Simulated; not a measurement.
Start from HgS (space group P3_221, No. 154; a = 4.139 Å, c = 9.408 Å; made of chains).

Method: PBEsol (PAW; 420 eV plane waves; scalar-relativistic without spin-orbit coupling; band edges located on a Γ-centred 9 × 9 × 4 k-mesh).

Before the change:

| Item | Value |
|---|---|
| Gap character | indirect, k = (0, 0.111, 1/4) in the run's primitive reciprocal basis → Γ |
| Lattice parameter a | 413.9 pm |

Modification: a negative pressure, −1 GPa.

Task: What does the calculation give for the gap character and lattice parameter a after the change?

Result: The gap character becomes indirect, k = (0, 0, 1/4) in the run's primitive reciprocal basis → Γ (base: indirect, k = (0, 0.111, 1/4) in the run's primitive reciprocal basis → Γ); the lattice parameter a goes up by 11.2 pm (413.9 pm → 425.1 pm).

The valence-band maximum moves by a single step of the k-mesh, so its true position and shift are known only to about that step. With Hg present, leaving out spin-orbit coupling can change the band edges. Load acts through the strain it causes; cell and atoms are relaxed under it. Stability against distortions was not tested. No dispersion term is included in the PBEsol runs.
